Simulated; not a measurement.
The parent structure is CuI in the zinc blende structure (space group F-43m, No. 216; a = 6.079 Å). Axes: x, y, z lie along the cube axes.

The values are results of an electronic-structure code, PBE, PAW, cutoff 420 eV, no spin-orbit coupling, not measurements.

For the base:

| Quantity | Result |
|---|---|
| Valley order | Γ 1.10 eV; L along ⟨111⟩ 2.13 eV |

Now apply this change: the symmetric strain tensor [0.0118 -0.0081 -0.0051; -0.0081 0.0106 -0.0140; -0.0051 -0.0140 0.0228]; the atoms relax in the strained cell.

Question: What happens to the stress?

Answer: The stress (xx, yy, zz, yz, xz, xy; compression positive) is (-1.48, -1.46, -1.68, 0.58, 0.21, 0.33) GPa.

Question: What does the calculation give for the valley order after the change?

Answer: The valley order (the lowest conduction-band minima on the path, energy above the VBM, named in the base's zone) becomes Γ 0.97 eV; L along [111] 1.93 eV; L along [1-1-1] 2.07 eV; L along [11-1] 2.14 eV (base: Γ 1.10 eV; L along ⟨111⟩ 2.13 eV).

With I present, leaving out spin-orbit coupling can change the band edges. The levels and masses belong to the bands next to the band gap. No phonon test of stability was made. All final runs are without spin polarisation.
